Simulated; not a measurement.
```xyz
24
Lattice="5.7956 -0.0049 0.0035 -0.0087 9.8409 -0.0249 0.0037 -0.0131 5.2773" Properties=species:S:1:pos:R:3 pbc="T T T"
Zr     3.2849     3.6759     1.5072
Sn     3.3297     8.6386     1.5763
Sn     5.3569     3.6410     4.1464
Zr     5.4016     8.6036     4.2156
Sn     2.4376     1.2095     4.1888
Zr     2.5024     6.1529     4.1737
Sn     0.4620     1.2340     1.5554
Zr     0.3886     6.1315     1.5456
O      4.9906     4.7655     0.5854
O      4.9317     9.7460     0.6575
O      3.7665     4.7879     3.2279
O      3.7015     9.7176     3.2985
O      0.8069     0.1367     3.2952
O      0.8587     5.0006     3.2598
O      2.0067     0.0706     0.6248
O      2.0956     5.0722     0.6325
O      2.0928     2.3068     2.4490
O      2.0322     7.2839     2.4594
O      0.8892     2.3860    -0.1579
O      0.7917     7.2254    -0.1905
O      3.7511     2.5467    -0.2120
O      3.6923     7.5272    -0.1398
O      4.9851     2.5620     2.4242
O      4.9200     7.4916     2.4949
```

These are PBE (plane waves to 420 eV, PAW) values and carry that method's errors. Scalar-relativistic, without spin–orbit coupling. Its k-point mesh 4×2×4, Fermi–Dirac width 0.01 eV.

### Question
Give the composition and order of this alloy cell, and its volume, bond lengths and gap.

### Answer
A 24-atom cell of (Zr,Sn)O2 started in the polar orthorhombic (Pca2_1) structure, site fractions Zr 0.500, Sn 0.500, short-range order 0.00 among the nearest mixed sites of the first mixed sublattice (0 is random, a negative value favours unlike neighbours), space group P-1 at the end.
| Quantity | Value |
|---|---|
| volume per atom | 12.54 Å³ |
| O–Zr bonds (within 1.22 times the sum of covalent radii) | 2.124 Å on average, from 2.032 to 2.230 (24) |
| O–Sn bonds (within 1.22 times the sum of covalent radii) | 2.100 Å on average, from 2.036 to 2.165 (24) |
| check of the structure type | not passed: over a tenth of the atoms count other neighbours than the ideal type within 1.2 times their shortest bond (scaled by covalent radii), so no mixing enthalpy is given |
| PBE gap over the mesh and listed points off it | 2.71 eV |
